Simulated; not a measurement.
Cell and atoms of amorphous Hf18O35:

```
Hf18O35
1.0
    8.52763    -0.32944    -0.28096
   -0.32944     9.14582     0.03212
   -0.28096     0.03212     8.81581
Hf O
18 35
Direct
  0.41831   0.04025   0.17670
  0.77266   0.11860   0.29177
  0.24938   0.60618   0.55554
  0.38018   0.31304   0.84529
  0.35466   0.87419   0.78374
  0.36871   0.68001   0.13851
  0.17797   0.19309   0.53892
  0.63910   0.16123   0.64833
  0.04070   0.18208   0.95782
  0.00752   0.60388   0.89725
  0.94449   0.89001   0.59140
  0.65759   0.46555   0.14370
  0.86343   0.49303   0.50286
  0.02748   0.84434   0.22859
  0.10170   0.40785   0.24230
  0.64062   0.56466   0.77048
  0.59128   0.80940   0.41893
  0.73469   0.92953   0.90506
  0.94191   0.22357   0.16590
  0.15119   0.26769   0.75905
  0.55624   0.03509   0.38612
  0.33933   0.86903   0.01588
  0.09039   0.40951   0.00442
  0.40717   0.20240   0.62334
  0.22295   0.94891   0.28691
  0.23538   0.25365   0.32462
  0.28604   0.16237   0.00695
  0.61741   0.33475   0.80894
  0.56251   0.75472   0.85122
  0.96058   0.96155   0.04899
  0.96498   0.09167   0.47017
  0.16683   0.97649   0.66877
  0.27834   0.57441   0.32365
  0.84350   0.12314   0.81981
  0.68912   0.63008   0.55143
  0.58338   0.63565   0.25620
  0.60149   0.25214   0.18722
  0.08918   0.41442   0.49956
  0.74766   0.28865   0.48602
  0.44662   0.48944   0.01019
  0.82452   0.87474   0.34779
  0.88127   0.48850   0.73167
  0.71449   0.94416   0.61666
  0.89572   0.79059   0.80220
  0.19483   0.67773   0.77598
  0.65414   0.98771   0.11083
  0.40333   0.78698   0.56467
  0.87638   0.48735   0.27151
  0.52984   0.03419   0.82172
  0.02881   0.70700   0.48987
  0.77729   0.57348   0.98188
  0.40367   0.49665   0.69054
  0.10091   0.67720   0.11143
```

Methods: PBE, scalar-relativistic without spin-orbit coupling; r2SCAN, scalar-relativistic without spin-orbit coupling; HSE06, scalar-relativistic without spin-orbit coupling. Neutral PBE cell, which sets geometry, pressure and energy: sampling: a 2×2×2 Γ-centred mesh; Fermi-Dirac width 0.02 eV; no spin polarisation. The usual formal charges leave 2 electrons over, so the level spacing at the Fermi energy parts defect or band states and needn't be the band gap. Exact exchange is cut at the faces of this 9 Å cell, which leaves hybrid gaps a finite-size error.

The cell was made by melting and quenching with the CHGNet potential and then relaxed with DFT. O atoms were pushed apart under 1.9 Å during the dynamics, to hinder bonds among them. The hot cell started wider than the set density and was brought back towards it in steps. It is the lowest in DFT energy of 2 quenches. It is a model cell: composition and starting density were chosen by hand, and all elements were melted together. No dispersion term was used. Its density started from a set value of 9.13 and ended at 9.13 g/cm³. The simulated quench (nominally 380 K/ps over its main leg) is rapid and tends to freeze in more defects than a deposited or slowly cooled glass has. A cell of this size samples the disorder only roughly. The volume was held where the preparation left it and the shape relaxed.

Question: Give the pressure, the energy against reference phases and the spacing of the highest filled and lowest empty levels.

Answer: 
* **Pressure on a 2×2×2 Γ-centred mesh**: -24.8 kbar
* **Largest force and stress component on that mesh (the relaxation ran on the zone centre alone)**: 0.19 eV/Å and 2.6 GPa
* **Energy relative to monoclinic HfO2 + hcp Hf (lowest mix at this level among the phases computed, not always the ambient ones)**: 0.193 eV/atom
* **Level spacing at the Fermi energy on a 2×2×2 Γ-centred mesh (PBE)**: 1.18 eV
* **Level spacing at the Fermi energy at the zone centre (PBE)**: 1.40 eV
* **Level spacing at the Fermi energy at the zone centre (r2SCAN)**: 1.60 eV
* **Level spacing at the Fermi energy at the zone centre (HSE06)**: 2.17 eV
* **Distance between the nearest levels spread over more than a fifth of the atoms or a third of the atoms of their main element (six at least) (PBE, zone centre)**: 1.40 eV

Question: At PBE and the zone centre, how localised are the states just below and above the Fermi level (participation number: the atoms over which a state spreads)?

Answer: The highest filled state is spread over 8.0 atoms' worth, largest on Hf6, with weights by element (charge in smoothed Voronoi cells) Hf 0.65, O 0.35. The lowest empty state is spread over 18.8 atoms' worth, largest on Hf15, with weights by element (charge in smoothed Voronoi cells) Hf 0.61, O 0.39.

Bonds are counted up to Hf-Hf 3.34 Å, Hf-O 2.50 Å, O-O 1.58 Å. Two cations that share two anions don't count as bonded, nor two that share one unless they lie closer than Hf-Hf 3.25 Å.

Added carriers, by the program with PBE, scalar-relativistic without spin-orbit coupling on the zone centre alone. Charged cells keep the cell fixed and stand in a uniform background, with no image correction, at a width of 0.01 eV; where the count is odd the moment is locked at 1 μB, unless the neutral cell bore moments. Each starts from the undistorted neutral geometry alone. PBE's self-interaction favours spread-out carriers, so it can miss traps that a hybrid finds.

Question: What happens at PBE when the cell takes an extra electron and the atoms relax?

Answer: Relaxation lowers the charged cell by 0.22 eV. The largest moves are O33 0.20 Å, O40 0.13 Å, Hf15 0.13 Å, O25 0.12 Å. The level that holds the added charge spreads over 9.1 atoms' worth, most on Hf15 (weight 0.24): a partly localised carrier. No bond crosses its cut-off with a change of over 0.15 Å (metal-metal contacts aside). Made neutral again at that geometry, the cell lies +0.36 eV from the neutral start.

Question: What happens at PBE when the cell takes a hole and the atoms relax?

Answer: Relaxation lowers the charged cell by 0.43 eV. The largest moves are O36 0.11 Å, Hf1 0.11 Å, Hf6 0.11 Å, O25 0.10 Å. The level that was emptied spreads over 11.9 atoms' worth, most on Hf6 (weight 0.21): a partly localised carrier. No bond crosses its cut-off with a change of over 0.15 Å (metal-metal contacts aside). Made neutral again at that geometry, the cell lies +0.34 eV from the neutral start.

Question: What happens at PBE when the cell takes two holes and the atoms relax?

Answer: Relaxation lowers the charged cell by 3.48 eV. The largest moves are O46 1.00 Å, O45 0.80 Å, O41 0.73 Å, O50 0.71 Å. The level that was emptied spreads over 30.5 atoms' worth, most on Hf6 (weight 0.07). This is no sign of holes spread over the cell: the two electrons taken are the 2 left over by the formal charges, and the atoms rearrange strongly once they are gone. Bonds broken: Hf1-O46, Hf2-O41, Hf3-O45. Bonds formed: Hf1-O26, Hf6-O45, Hf14-O46. Made neutral again at that geometry, the cell lies +0.95 eV from the neutral start (a closed shell was imposed there, with levels 0.17 eV apart, so this is an upper bound).

A PBE run started with 1 μB on atoms that lack a bond or may hold spare charge lost its moments; other starts weren't tried.
